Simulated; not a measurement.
System: cubic perovskite RbZnF₃. Method: r²SCAN (PAW).

Settings: plane-wave cutoff 560 eV, 8×8×8 k mesh, Fermi–Dirac smearing 0.01 eV, scalar-relativistic PAW data made under PBE.

Energies at three volumes about the minimum:

```tsv
V (Å³/atom)	E − E_lowest (meV/atom)
13.578	1.50
13.855	0.00
14.132	1.39
```

Task: Fit a parabola by hand: where is the minimum, what lattice constant follows, and what is the bulk modulus?

Result: Slopes: (0.00 − 1.50)/(13.855 − 13.578) = -5.415 and (1.39 − 0.00)/(14.132 − 13.855) = 5.018 meV/Å³. Curvature E″ = 2 × (5.018 − (-5.415))/(14.132 − 13.578) = 37.664 meV/Å⁶. From the middle of the first interval, the slope vanishes at V0 = 13.7165 − (-5.415)/37.664 = 13.860 Å³/atom. B = V0 E″ = 13.860 × 37.664 meV/Å³ × 0.1602 GPa per meV/Å³ = 83.6 GPa. With 5 atoms in the cube, a = (5 × 13.860)^(1/3) = 4.108 Å. The full Birch–Murnaghan fit to all volumes gives V0 = 13.854 Å³/atom and B0 = 83.3 GPa.

Measured, for comparison: equilibrium volume per atom 14.01 Å³/atom (temperature not stated, not corrected to a static lattice; as tabulated in Moreira and Dias (2007), arXiv:cond-mat/0703451). Computed (rounded) less measured: equilibrium volume per atom -1.1 %. A static lattice is as a rule a little smaller and stiffer than an uncorrected measurement, which narrows the difference in the equilibrium volume per atom and would widen misses of the other sign.
